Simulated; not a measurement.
Input and output of a self-consistent single point for a sheet of HfS2 (3 atoms in the cell) (unnamed code).

Computed with PBE (plane waves, PAW; the unnamed code).

The change in words: lattice scaled in the plane by 0.985; basis.ecutwfc: 30.9 Ry → 18.4 Ry. Reference geometry:
```yaml
crystal:
  lattice:
    - [3.61343, 0.00000, 0.00000]
    - [-1.80672, 3.12932, 0.00000]
    - [0.00000, 0.00000, 16.93792]
  atoms:
    - { symbol: Hf, position: [0.99977, 0.99186, 0.50280] }
    - { symbol: S, position: [0.34933, 0.67657, 0.58799] }
    - { symbol: S, position: [0.65090, 0.33157, 0.40921] }
```

Reference input (self-consistent single point, DFT, PBE, plane waves, default PAW files): basis.ecutwfc = 30.9 Ry; kpoints.mp_grid.grid = 6 6 1; hamiltonian.xc = pbe; hamiltonian.pseudopotentials = {kind: paw} (the program's default PAW files); scf.occupations.method = cold; scf.occupations.width = 0.0073 Ry. This run's input differs from it in these lines:

Unnamed-code input:
```diff
@@ -2,4 +2,4 @@
   lattice:
-    - [3.613429, 0.000000, 0.000000]
-    - [-1.806715, 3.129321, 0.000000]
+    - [3.559228, 0.000000, 0.000000]
+    - [-1.779614, 3.082381, 0.000000]
     - [0.000000, 0.000000, 16.937916]
@@ -10,3 +10,3 @@
 basis:
-  ecutwfc: 30.9 Ry
+  ecutwfc: 18.4 Ry
 kpoints:
```

Output (repeated stretches shortened):

```
SCF iter   1: F=—  HF=-17529.234905 eV  |F-HF|=—  |Δ(HF+E_count)|=         —  Δρ=4.37e-3  dr2=2.64e-2  ethr=1.77e-3  ⟨swp⟩=6.5  Hψ=2165  notcnv=0
all-band conjugate gradients solve this SCF's bands
preconditioner: auto → Resta (q_TF=auto, 2.094 Å⁻¹)
SCF iter   2: F=—  HF=-17528.998360 eV  |F-HF|=—  |Δ(HF+E_count)|=   2.37e-1  S|Δr|=   1.08e-5  Δρ=3.61e-3  dr2=3.86e-2  ethr=6.94e-5  ⟨swp⟩=2.6  Hψ=1248  notcnv=0
   [... lines left out ...]
SCF iter   6: F=—  HF=-17528.973963 eV  |F-HF|=—  |Δ(HF+E_count)|=   2.65e-4  S|Δr|=  2.67e-10  Δρ=1.09e-4  dr2=5.56e-5  ethr=4.20e-6  ⟨swp⟩=1.9  Hψ=574  notcnv=0
SCF iter   7: F=—  HF=-17528.973668 eV  |F-HF|=—  |Δ(HF+E_count)|=   2.95e-4  S|Δr|=   4.08e-9  Δρ=3.17e-5  dr2=7.04e-6  ethr=1.46e-7  ⟨swp⟩=2.0  Hψ=848  notcnv=0
SCF iter   8: F=-17528.973667 eV  HF=-17528.973667 eV  |F-HF|=9.54e-9  |Δ(HF+E_count)|=   7.47e-7  S|Δr|=   6.69e-9  Δρ=4.40e-6  dr2=4.36e-8  ethr=2.63e-10  ⟨swp⟩=7.0  Hψ=2575  notcnv=0
SCF 1 converged in 8 iterations: F = -17528.973667 eV  dr2 = 4.36e-8
Stability not checked (fill_not_monotonic)
Free energy (F): -17528.973667 eV
F+E_penalty+E_count: -17528.973667 eV  (lagrangian_ev)
Internal energy: -17528.973667 eV  (E = F + TS)
E sigma→0 (E₀):  -17528.973667 eV
Fermi energy:    -0.168861 eV
--- Forces (eV/Å), atoms counted from 1 ---
  atom   1  Hf     0.08282046     0.11812939    -1.31532926
  atom   2  S     -0.34466408    -0.23239115     0.38189091
  atom   3  S      0.26183934     0.11425750     0.93340050
--- Stress (GPa, compression-positive) ---
        1.591548       0.210381      -0.786993
        0.210381       1.197640      -0.444873
       -0.786994      -0.444873      -0.791331
  P = ⅓ Tr σ = 0.6660 GPa (6.660 kbar)
  The stress holds the Pulay correction. Without it, at fixed plane waves, as pw.x and ABINIT print it: P = -5.4770 GPa
```

The run converged in 8 iterations. Against the reference run the free energy goes up by 374 meV/atom, the largest force goes from 1.223 to 1.323 eV/Å and the gap on the mesh goes from 0.904 to 0.750 eV.

The starting cell was generated: these elements placed on a structure prototype, without a prior relaxation; it need not be a known phase or ordering of this composition. Its atoms were displaced at random. For this run, on top of that: lattice scaled in the plane by 0.985. Spin-orbit coupling is off. Forces in this geometry exceed 1 eV/Å. The cutoff lies below the one recommended for these files.
